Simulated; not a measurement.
```xyz
16
Lattice="3.8843 0.0000 0.0000 -1.9422 3.3639 0.0000 0.0000 0.0000 25.5436" Properties=species:S:1:pos:R:3 pbc="T T T"
Ga     0.0000     0.0000     0.0003
P      0.0000     0.0000     2.3955
Ga     0.0000     4.4852     3.1946
P      0.0000     4.4852     5.5755
Ga     0.0000     2.2426     6.3779
P      0.0000     2.2426     8.7721
Ga     0.0000     4.4852     9.5763
P      0.0000     4.4852    11.9688
Ga     0.0000     2.2426    12.7730
P      0.0000     2.2426    15.1658
Ga     0.0000     4.4852    15.9701
P      0.0000     4.4852    18.3628
Ga     0.0000     2.2426    19.1672
P      0.0000     2.2426    21.5611
Ga     0.0000     4.4852    22.3602
P      0.0000     4.4852    24.7413
```

These are PBE (plane waves to 420 eV, PAW) values and carry that method's errors. Scalar-relativistic, without spin–orbit coupling; PBE gaps are too small against experiment. Its k-point mesh 9×9×2, Fermi–Dirac width 0.01 eV.

Task: Which polytype is this, and how does it compare with the cubic form?

Result: GaP 8H (hchhhhhc), stacking ACBCBCBC, hexagonality 75 %, space group P3m1 (a stacking that need not occur in nature); +6.8 meV/atom against 3C, layer spacing over a = 0.8220 (ideal 0.8165).
